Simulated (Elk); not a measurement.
A self-consistent single point of P (P1, 4 atoms in the cell) with Elk.

Method: PBE, all-electron FP-LAPW, Elk's shipped species files, default APW+lo basis in Elk.

The change in words: lattice scaled by 0.98. Reference geometry:
```yaml
crystal:
  lattice:
    - [1.65500, -5.24000, 0.00000]
    - [1.65500, 5.24000, 0.00000]
    - [0.00000, 0.00000, 4.38000]
  atoms:
    - { symbol: P, position: [0.09899, 0.89867, 0.91784] }
    - { symbol: P, position: [0.39616, 0.60133, 0.41118] }
    - { symbol: P, position: [0.59473, 0.38986, 0.58512] }
    - { symbol: P, position: [0.91013, 0.11014, 0.08587] }
```

Reference input (self-consistent single point, DFT, PBE, all-electron FP-LAPW, Elk's shipped species files, default APW+lo basis): xctype = 20; swidth = 0.000734986 Ha; ngridk = 5 5 4; maxscl = 100. This run's input differs from it in these lines:

```diff
@@ -13,3 +13,3 @@
 scale
-  10.38432017
+  10.17663377
```

Log, with long lists cut:

```
│ Self-consistent loop started │
│ Loop number : 1 │
 total energy                :     -1374.83585886
│ Loop number : 2 │
 total energy                :     -1374.77144783
RMS change in Kohn-Sham potential (target) :   0.5965827689     (  0.1000000000E-05)
Absolute change in total energy (target)   :   0.6441102496E-01 (  0.1000000000E-03)
│ Loop number : 3 │
 total energy                :     -1371.80845416
RMS change in Kohn-Sham potential (target) :   0.3162411384     (  0.1000000000E-05)
Absolute change in total energy (target)   :    2.979096433     (  0.1000000000E-03)
│ Loop number : 4 │
   [... lines left out ...]
Absolute change in total energy (target)   :   0.4303937574E-03 (  0.1000000000E-03)
│ Loop number : 13 │
 total energy                :     -1368.55007867
RMS change in Kohn-Sham potential (target) :   0.1818961280E-06 (  0.1000000000E-05)
Absolute change in total energy (target)   :   0.1112077307E-03 (  0.1000000000E-03)
│ Loop number : 14 │
 total energy                :     -1368.55007925
RMS change in Kohn-Sham potential (target) :   0.7018062813E-07 (  0.1000000000E-05)
Absolute change in total energy (target)   :   0.2721795704E-04 (  0.1000000000E-03)
Convergence targets achieved

│ Loop number : 15 │

Energies :
 Fermi                       :     0.287232461888
 total energy                :     -1368.55008022

Density of states at Fermi energy :    1.038822409
 (states/Hartree/unit cell)

Estimated indirect band gap :   0.6931756249E-02
 from k-point     18 to k-point     14
Estimated direct band gap   :   0.6931756249E-02
 at k-point     14

Charges :
 core                        :    40.00000000
 valence                     :    20.00000000
 interstitial                :    9.062652750
 muffin-tins (core leakage)
  species :    1 (P)
   atom    1                 :    12.73615168     (  0.1189282723E-02)
   atom    2                 :    12.73279201     (  0.1188725637E-02)
   atom    3                 :    12.71652708     (  0.1185411994E-02)
   atom    4                 :    12.75187648     (  0.1192049271E-02)
 total in muffin-tins        :    50.93734725
 total calculated charge     :    59.98161950
 total charge                :    60.00000000
 error                       :   0.1838049740E-01

│ Self-consistent loop stopped │
```

The run converged in 15 iterations. The count includes the last loop, which Elk runs after its targets are met. Against the reference run the gap on the mesh goes from 0.162 to 0.189 eV. This isn't the crystal's gap or its trend: the cell is black phosphorus, whose band edges lie at the zone-boundary point Z, which the 5 × 5 × 4 mesh misses. The real gap of black phosphorus shrinks under pressure.

The starting cell has typed, rounded lattice constants, without a prior relaxation at this level. Its atoms were displaced at random from the sites of space group no. 64. For this run, on top of that: lattice scaled by 0.98. Values depend on the basis (sphere radii, cutoffs, local orbitals), which need not be converged.

Cost on one core of a shared machine: roughly 3 min.
